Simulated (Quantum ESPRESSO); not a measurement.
# Short convergence ladders for BaSi2 (P-3m1, 3 atoms in the cell)

```yaml
crystal:
  lattice:
    - [4.04172, 0.00000, 0.00000]
    - [-2.02086, 3.50023, 0.00000]
    - [0.00000, 0.00000, 5.38206]
  atoms:
    - { symbol: Ba, position: [0.00000, 0.00000, 0.00000] }
    - { symbol: Si, position: [0.66667, 0.33333, 0.56424] }
    - { symbol: Si, position: [0.33333, 0.66667, 0.43576] }
```

Base method: LDA (PZ), GBRV 1.5 ultrasoft (LDA) pseudopotentials (plane waves; Quantum ESPRESSO 7.5).

Base settings: ecutwfc = 40 Ry; ecutrho = 200 Ry; occupations = smearing; smearing = gaussian; degauss = 0.0073499 Ry; potentials = {Ba: ba_lda_v1.uspp.F.UPF, Si: si_lda_v1.uspp.F.UPF}; K_POINTS = automatic 6 6 3 0 0 0; conv_thr = 1e-09 Ry; mixing_beta = 0.4.

Core times come from one kind of shared machine, to one figure; runs under 30 s give none.

**Zone-centre phonons against the mesh**

In this ladder: ph.x.tr2_ph = 1e-14; ph.x.fildyn = dyn.G; dynmat.x.fildyn = dyn.G; dynmat.x.asr = crystal.

Frequencies are those of the unrelaxed cell, without the LO-TO term of polar crystals.

Only quantities that move along the ladder and can be compared are tabulated.

| K_POINTS | highest zone-centre frequency (cm⁻¹) | lowest optical frequency (cm⁻¹) | core time / last (rough) |
|---|---|---|---|
| automatic 3 3 2 0 0 0 | 394.2 | 106.7 | 0.2 |
| automatic 5 5 3 0 0 0 | 364.3 | 133.3 | 0.3 |
| automatic 7 7 5 0 0 0 | 390.5 | 131.8 | 0.8 |
| automatic 9 9 6 0 0 0 | 388.3 | 131.0 | 1 |

Coarsest K_POINTS that holds the highest zone-centre frequency within 5 cm⁻¹ of the last step, with all finer ones: automatic 7 7 5 0 0 0; the step before is off by 24 cm⁻¹.

Coarsest K_POINTS that holds the lowest optical frequency within 5 cm⁻¹ of the last step, with all finer ones: automatic 5 5 3 0 0 0, at about 0.3 of the last step's time; the step before is off by 24 cm⁻¹.

**Zone-centre phonons against the SCF threshold**

In this ladder: ph.x.tr2_ph = 1e-14; ph.x.fildyn = dyn.G; dynmat.x.fildyn = dyn.G; dynmat.x.asr = crystal.

The mesh stays at the base's, so the ladder's end is converged at best in this setting alone.

Frequencies are those of the unrelaxed cell, without the LO-TO term of polar crystals.

Only quantities that move along the ladder and can be compared are tabulated.

```tsv
conv_thr	highest zone-centre frequency (cm⁻¹)	lowest optical frequency (cm⁻¹)	core time / last (rough)
7.3e-05 Ry	369.4	139.5	0.9
7.3e-07 Ry	371.6	135.0	1
7.3e-09 Ry	371.9	133.9	1.0
7.3e-13 Ry	371.9	134.0	1
```

Coarsest conv_thr that holds the highest zone-centre frequency within 2 cm⁻¹ of the last step, with all finer ones: 7.3e-07 Ry; the step before is off by 2.5 cm⁻¹.

Coarsest conv_thr that holds the lowest optical frequency within 5 cm⁻¹ of the last step, with all finer ones: 7.3e-07 Ry; the step before is off by 5.5 cm⁻¹.

On the base run: the starting cell comes from a database of computed structures (which also holds hypothetical and non-ambient phases and stackings), without a prior relaxation at this level. Its lattice was rescaled by up to half a per cent. Without a gap this mesh is coarse (it stands for a supercell whose shortest vector is 16 Å).
